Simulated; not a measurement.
A calculation on GeS₂ (I-42d, No. 122, 6 atoms in the cell; start COD 1528803) returned lattice constant a 5.369 Å, lattice parameter c 9.162 Å, cohesive energy 4.43 eV/atom.

Q: Which level of theory produced these numbers?
A) r²SCAN
B) LDA
C) r²SCAN+rVV10
D) PBE

A: B, LDA

The others give: r²SCAN 5.678 Å, 9.018 Å, 3.66 eV/atom; PBE 5.804 Å, 9.094 Å, 3.60 eV/atom; r²SCAN+rVV10 5.546 Å, 9.093 Å, 3.80 eV/atom.

Unless a cell is named, each level is at its own relaxed cell (LDA 22.01, PBE 25.53, r²SCAN 24.23, r²SCAN+rVV10 23.30 Å³/atom).

Caveats: the relaxation could not lower the start's symmetry, so the cell can be a saddle point above a distorted one (r²SCAN, PBE, r²SCAN+rVV10, LDA). The program's density-functional and Hartree–Fock values are scalar-relativistic unless marked +SOC, with PAW data made under PBE.
